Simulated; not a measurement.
Consider AlSb in the zinc blende structure (space group F-43m, No. 216; a = 6.157 Å).

Perturbation: cell and atoms relaxed at a pressure of 5 GPa.

Levels (PAW): PBEsol (420 eV, scalar-relativistic without spin-orbit coupling); r2SCAN (500 eV, no spin-orbit coupling); HSE06 (420 eV, no SOC).

At the geometry relaxed with PBEsol, these levels gave the following band gaps, in shuffled order: (a) 1.00 eV, (b) 1.37 eV, (c) 1.63 eV.

Task: Match each gap to its level.

Result: (a) PBEsol; (b) r2SCAN; (c) HSE06.

Single points use the geometry relaxed with PBEsol. HSE06 gaps are upper bounds (no full band path). Spin-orbit coupling, missing from the scalar runs, can matter with Sb. Load acts through the strain it causes; cell and atoms are relaxed under it. Whether these cells are dynamically stable was not tested. Tetrahedral semiconductors of this kind turn to denser phases somewhere between about 1 and 50 GPa; those were not computed, so compressed cells here can lie past the real transition.
